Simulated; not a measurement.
Cell and atoms of amorphous Si30N42Ca3:

```xyz
75
Lattice="9.6221 -0.0812 -0.0337 -0.0812 9.4053 0.0089 -0.0337 0.0089 9.4781" Properties=species:S:1:pos:R:3 pbc="T T T"
Si     3.8161     2.1272     3.5447
Si     4.9310     1.0450     6.7647
Si     9.4892     5.3496     7.7569
Si     2.6639     0.4013     5.0102
Si     5.6335     9.1657     4.1820
Si     6.9965     1.3292     8.8201
Si     1.9310     7.9645     0.3434
Si     4.8596     8.7216     9.2734
Si     1.2695     5.0788     0.8820
Si     7.6943     0.5657     6.1426
Si     0.9066     2.9839     3.0393
Si     2.3611     0.6509     8.2861
Si     0.0450     0.7124     1.0992
Si     7.0403     8.9633     1.7295
Si     5.9972     4.0547     3.2497
Si     4.5224     3.9518     5.8508
Si     1.8317     7.6421     6.4471
Si     8.7040     2.8425     6.6089
Si     2.0447     3.5846     7.7050
Si     6.4095     6.4204     2.9460
Si     2.5588     2.4002     0.8050
Si     4.2113     6.5902     5.0061
Si     4.5327     6.2213     7.6357
Si     9.2582     7.8105     7.4490
Si     7.9436     1.6758     3.4647
Si     8.9445     6.9614     0.9770
Si     1.5758     3.3263     5.3254
Si     4.7960     3.2131     8.4317
Si     5.5565     1.8069     1.4607
Si     3.6206     5.9138     2.2260
N      3.4346     7.0928     6.5239
N      3.1088     6.1562     3.7729
N      5.5247     7.4478     4.0763
N      8.2200     8.4362     6.3558
N      5.3513     7.2161     8.7382
N      5.2218     2.7504     6.8356
N      3.1407     2.5230     8.6642
N      2.8384     4.0492     6.2290
N      3.1731     9.0322     9.4424
N      4.6615     3.4746     4.2064
N      2.5043     6.4090     0.9935
N      6.1078     2.6901     0.0515
N      7.1736     5.1551     3.7676
N      8.2382     4.3895     7.1641
N      5.2002     5.5265     6.0379
N      8.0268     0.4408     0.5202
N      7.2523     0.0872     3.3484
N      6.0355     0.3347     5.7093
N      0.5862     4.1171     4.2258
N      6.5995     2.5310     2.6718
N      4.4406     4.8144     8.5633
N      1.3081     1.3754     0.1586
N      1.2575     8.4834     8.0113
N      8.2640     1.9297     5.1243
N      1.1671     4.6988     8.6789
N      7.9986     1.5801     7.5282
N      2.1630     2.0377     4.1866
N      0.4573     6.5250     6.5466
N      3.1981     0.7138     6.6751
N      0.8263     2.7373     6.7701
N      9.4263     1.6901     2.4728
N      5.5678     0.5230     8.2547
N      5.2412     5.3310     2.0861
N      8.7402     6.7045     8.7165
N      4.1252     0.4972     4.0034
N      9.5080     5.5308     1.6047
N      5.5496     0.0187     1.3180
N      0.4662     8.3962     1.2561
N      7.3828     7.2773     1.7485
N      3.9273     2.1951     1.8263
N      1.5592     8.5025     5.0135
N      1.8300     3.6702     1.7143
Ca     7.3990     6.1796     5.8069
Ca     0.7297     6.4397     3.8762
Ca     6.6272     5.3315     0.0166
```

The numbers are results of PBE, scalar-relativistic without spin-orbit coupling (plane waves to 420 eV, PAW), not measurements.

A CHGNet melt-quench gave the starting glass, which DFT then relaxed. N atoms were pushed apart under 1.9 Å during the dynamics, to hinder bonds among them. The hot cell started wider than the set density and was brought back towards it in steps. It is the lowest in DFT energy of 2 quenches. It is a model cell: composition and starting density were chosen by hand, and all elements were melted together. No dispersion term was used. Its density started from a set value of 3.00 and ended at 3.00 g/cm³. The quench (nominally 450 K/ps over its main leg) was far faster than any real one, so the model tends to hold more defects than a real film. A cell of this size samples the disorder only roughly. The volume was held where the preparation left it and the shape relaxed, at a PBE pressure of 5.5 GPa. Stress components on the final sampling reach 5.6 GPa.

Neighbours within Si-Si 2.60 Å, Si-N 2.16 Å, Si-Ca 3.16 Å, N-N 1.70 Å, N-Ca 2.96 Å, Ca-Ca 3.87 Å count as bonded. Two cations that share two anions don't count as bonded, nor two that share one unless they lie closer than Si-Si 2.38 Å, Si-Ca 3.07 Å, Ca-Ca 3.77 Å.

Task: Give the coordination numbers, mean bond lengths and angles.

Result: 
The mean coordination of Si by anions comes out as 4.00 (1 with 3, 28 with 4, 1 with 5) and the mean coordination of N comes out as 3.26 (32 with 3, 9 with 4, 1 with 5). The mean coordination of Ca by anions is 5.67 (1 with 5, 2 with 6); 4 close contacts or bonds to cations besides and the mean Si-N bond comes out as 1.753 Å (spread 0.067 Å, 120 counted). The mean N-Ca bond is 2.523 Å (spread 0.169 Å, 17 counted), the mean Ca-Ca close contact comes out as 3.709 Å (spread 0.158 Å, 2 counted) and the bond angle at Si is mean 109.3°, spread 12.6°. The bond angle at N is mean 112.7°, spread 17.4° and the angle at Ca, with the close Ca-Ca contacts counted as neighbours too, comes out as mean 99.2°, spread 31.0°.

Task: Which atoms depart from the most common coordination of their element?

Result: Si12 has 5 (N39 1.78 Å, N59 1.82 Å, N52 1.88 Å, N53 1.90 Å, N37 2.06 Å); Si30 has 3 (N32 1.65 Å, N63 1.73 Å, N41 1.74 Å); N33 has 4 (Si5 1.72 Å, Si20 1.77 Å, Si22 1.82 Å, Ca73 2.85 Å); N37 has 4 (Si21 1.74 Å, Si19 1.80 Å, Si28 1.81 Å, Si12 2.06 Å); N42 has 4 (Si29 1.75 Å, Si28 1.76 Å, Si6 1.80 Å, Ca75 2.69 Å); N45 has 4 (Si16 1.72 Å, Si22 1.78 Å, Si23 1.87 Å, Ca73 2.31 Å); N53 has 4 (Si24 1.81 Å, Si17 1.87 Å, Si12 1.90 Å, Si7 1.99 Å); N57 has 4 (Si1 1.78 Å, Si27 1.82 Å, Si4 1.90 Å, Si11 1.95 Å); N58 has 5 (Si3 1.76 Å, Si17 1.77 Å, Si24 1.85 Å, Ca74 2.69 Å, Ca73 2.78 Å); N63 has 4 (Si30 1.73 Å, Si20 1.81 Å, Si15 1.89 Å, Ca75 2.49 Å); N64 has 4 (Si24 1.76 Å, Si26 1.77 Å, Si3 1.82 Å, Ca75 2.66 Å); N69 has 4 (Si14 1.72 Å, Si20 1.77 Å, Si26 1.77 Å, Ca75 2.71 Å); Ca74 has 5 (N49 2.35 Å, N32 2.40 Å, N71 2.50 Å, N66 2.53 Å, N58 2.69 Å). Only anions are counted as neighbours of Ca here.
